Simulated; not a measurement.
Start from Mo in the bcc (W type) structure (space group Im-3m, No. 229; a = 3.161 Å; relaxed with 0.1 eV smearing). Axes: x, y, z lie along the cube axes.

(Cell as relaxed with PBE.)

Levels (PAW): PBE (420 eV, without spin-orbit coupling); r2SCAN (500 eV, no spin-orbit coupling).

Each level relaxes its own structure.

```tsv
base	PBE	r2SCAN
volume per atom	15.79 Å³	15.64 Å³
lattice parameter a	5.974 bohr	5.954 bohr
band gap	zero	zero
```

It is then changed as follows: strain tensor (xx, yy, zz, yz, xz, xy) = (+1.70, +0.11, +0.69, +1.10, +0.36, −1.46) %; the atoms relax in the strained cell.

```json
[
 {"quantity": "energy relative to the base (free energy F)", "PBE": "+16 meV/atom", "r2SCAN": "…"},
 {"quantity": "stress (xx, yy, zz, yz, xz, xy; compression positive)", "PBE": "(-8.2, -3.9, -5.4, -2.0, -0.8, 2.7) GPa", "r2SCAN": "…"},
 {"quantity": "band gap", "PBE": "zero", "r2SCAN": "…"}
]
```

What does r2SCAN give?


- energy relative to the base (free energy F), r2SCAN: +16 meV/atom
- stress (xx, yy, zz, yz, xz, xy; compression positive), r2SCAN: (-8.7, -4.0, -5.7, -2.1, -0.9, 2.8) GPa
- band gap, r2SCAN: zero

The two agree on the energy relative to the base and band gap. Neither level is exact; r2SCAN is the comparison here, not a measurement.

No phonon test of stability was made. The final runs are not spin-polarised.
